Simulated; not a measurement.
The parent structure is a 20-atom supercell of KNbO3 (space group P4mm, No. 99) at its relaxed geometry.

```
KNbO3
1.0
    3.99268    -3.99268    -4.22274
   -3.99268     3.99268    -4.22274
    3.99268     3.99268     4.22274
Nb K O
4 4 12
Direct
  0.52069   0.52069   0.50000
  0.02069   0.02069   0.50000
  0.02069   0.52069   0.00000
  0.52069   0.02069   0.00000
  0.02952   0.02952   0.00000
  0.52952   0.52952   0.00000
  0.52952   0.02952   0.50000
  0.02952   0.52952   0.50000
  0.30358   0.30358   0.50000
  0.80358   0.80358   0.50000
  0.80358   0.30358   0.00000
  0.30358   0.80358   0.00000
  0.54661   0.29661   0.25000
  0.04661   0.79661   0.25000
  0.04661   0.29661   0.75000
  0.54661   0.79661   0.75000
  0.29661   0.54661   0.25000
  0.79661   0.04661   0.25000
  0.79661   0.54661   0.75000
  0.29661   0.04661   0.75000
```

The values are results of plane-wave PAW DFT at the PBE level (unnamed code 420 eV), spin-orbit coupling left out, not measurements.

Base values:

| Quantity | Value |
|---|---|
| Pressure | 0.0 GPa |
| Mean distance from the defect site to its nearest host atoms | 1.83 Å |

It is then changed as follows: one Nb atom is replaced by K, atoms relaxed at fixed cell.

Question: Predict the new pressure, largest displacement of a host atom from its site in the perfect cell, energy gained by relaxation and mean distance from the defect site to its nearest host atoms.

Answer: The pressure goes from zero to 12.7 GPa; the largest displacement of a host atom from its site in the perfect cell comes out as 0.54 Å; the energy gained by relaxation amounts to 3.97 eV; the mean distance from the defect site to its nearest host atoms rises by 0.46 Å, from 1.83 Å to 2.29 Å.

Small neutral supercell, no image correction; dilute-limit values will differ. A case with no gap was solved on a k-mesh chosen for an insulator, so its energy against other cells is good to about 0.01 eV/atom. No symmetry-breaking start was tried, so stability is untested. The host is non-magnetic; the defect cell, run spin-polarised, ends with a moment of 4 μB from the holes that K on a Nb site leaves on oxygen. No Hubbard U is applied, and PBE tends to spread such holes over too many atoms.
